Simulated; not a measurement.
Consider the energy of the reaction between neutral defects in TiN (rock salt, Fm-3m). Reaction: cell B → cell A + 1/2 N2 (gas). Negative: the products are lower in energy.

A: a supercell of 54 sites of TiN (rock salt, Fm-3m) with H on a N site (6 Ti at 2.17 Å); partly filled levels (a metallic host or states in the gap) with PBE; an odd number of electrons; spin state with PBE: no moments.

B: a supercell of 54 sites of TiN (rock salt, Fm-3m) with H off the lattice sites (4 Ti at 1.83 Å and 4 N at 1.95 Å); partly filled levels (a metallic host or states in the gap) with PBE; spin state with PBE: run without spin.

The program with PAW potentials; structures come from PBE relaxations, nuclei static, no net charge. The program runs with its default PAW set. Other levels take these structures. The lattices are those relaxed with PBE, so at other levels the solids can be strained, which adds to the spread. Larger cells are relaxed from a start prepared with the learned potential CHGNet, on a coarser mesh till forces fall under 0.03 eV/Å, which some starts already meet. A dispersion term (D3(BJ), or D4 for r2SCAN) was computed beside these levels and is taken off wherever the name lacks it. Cell A has symmetry Fm-3m and got no random move, so less symmetric positions, which may lie lower, weren't tried. Cell B has symmetry F-43m and got no random move, so less symmetric positions, which may lie lower, weren't tried.

Levels: PBE, PBE+D3(BJ), LDA, PBEsol, RPBE, r2SCAN.

### Question
Do the levels agree on the sign?

### Answer
too close to call: PBE (-0.05); uphill: PBE+D3(BJ) (0.39), LDA (0.87), PBEsol (0.42), r2SCAN (0.47); downhill: RPBE (-0.45) (values in eV; within 0.05 eV of zero counts as too close to call). The levels span 1.32 eV, from RPBE (-0.45) to LDA (0.87). They disagree on the sign.
